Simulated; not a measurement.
## PbTe: pressure series

Base system: PbTe in the rock salt structure (space group Fm-3m, No. 225).

```
PbTe
1.0
    0.00000     3.22119     3.22119
    3.22119     0.00000     3.22119
    3.22119     3.22119     0.00000
Te Pb
1 1
Direct
  0.00000   0.00000   0.00000
  0.50000   0.50000   0.50000
```

Cell and atoms are relaxed at each pressure.

All numbers come from PBEsol (PAW; 420 eV plane waves; spin-orbit coupling left out), earlier PAW set.

```json
[
 {"pressure (GPa)": "-2", "band gap (eV)": "0.75"},
 {"pressure (GPa)": "-1", "band gap (eV)": "?"},
 {"pressure (GPa)": "0", "band gap (eV)": "0.65"},
 {"pressure (GPa)": "0.3", "band gap (eV)": "0.64"},
 {"pressure (GPa)": "0.7", "band gap (eV)": "0.62"},
 {"pressure (GPa)": "1.5", "band gap (eV)": "0.58"},
 {"pressure (GPa)": "3", "band gap (eV)": "0.51"},
 {"pressure (GPa)": "5", "band gap (eV)": "0.43"},
 {"pressure (GPa)": "7.5", "band gap (eV)": "0.33"}
]
```

### Question
Fit E_g = E₀ + αP + βP² to the rows shown and predict the withheld row.

### Answer
Least squares on the printed values gives E₀ = 0.65 eV, α = -48.2 meV/GPa, β = 0.72 meV/GPa² (largest residual 0.00 eV); this predicts 0.70 eV, and the run gives 0.70 eV, in agreement.

Spin-orbit coupling, missing from the scalar runs, can matter with Pb and Te. Load acts through the strain it causes; cell and atoms are relaxed under it. No phonon test of stability was made. No other phases were tried under pressure.
